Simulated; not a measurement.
## Effective masses and thermopower of ZrO$_{2}$ under load (space group P4_2/nmc)

Consider the following.

```yaml
crystal:
  lattice:
    - [3.53937, 0.00000, 0.00000]
    - [0.00000, 3.53937, 0.00000]
    - [0.00000, 0.00000, 5.06343]
  atoms:
    - { symbol: Zr, position: [0.00000, 0.00000, 0.00000] }
    - { symbol: Zr, position: [0.50000, 0.50000, 0.50000] }
    - { symbol: O, position: [0.00000, 0.50000, 0.28708] }
    - { symbol: O, position: [0.00000, 0.50000, 0.78708] }
    - { symbol: O, position: [0.50000, 0.00000, 0.21292] }
    - { symbol: O, position: [0.50000, 0.00000, 0.71292] }
```

Computed with PBEsol with spin-orbit coupling, rigid bands (plane waves, PAW). Condition of this run: hydrostatic pressure 10 GPa (the target of the relaxation). Cell: cell and atoms relaxed with PBEsol, then loaded as said.

| Quantity | Result |
|---|---|
| band gap | 3.97 eV |
| electron conductivity mass (300 K, dilute) | 0.59 (x), 0.59 (y), 2.1 (z) mₑ |
| hole conductivity mass (300 K, dilute) | 1.25 (x), 1.25 (y), 1.71 (z) mₑ |
| effective density of states N_c (300 K) | 2.1e19 cm⁻³ |
| effective density of states N_v (300 K) | 2.5e20 cm⁻³ |
| density-of-states mass, electrons | 0.90 mₑ |
| density-of-states mass, holes | 4.7 mₑ |
| Seebeck coefficient, n-type 1e19 cm⁻³, 300 K | -279 μV/K |
| best n-type power factor at 300 K for τ = 10 fs (best axis; densities from 1e16 to 1e21 cm⁻³ tried, whether or not they can be reached) | 5.4 μW/(cm·K²) at 1e20 cm⁻³ |
| Seebeck coefficient, p-type 1e19 cm⁻³, 300 K | 564 μV/K |

Rigid bands; masses and Seebeck coefficients take one relaxation time τ for all states and one kind of carrier; polarons and phonon drag are left out.

ZrO2 under load (space group P4_2/nmc) is not the form stable at room temperature and pressure; it is a metastable, high-pressure, high- or low-temperature or hypothetical form.
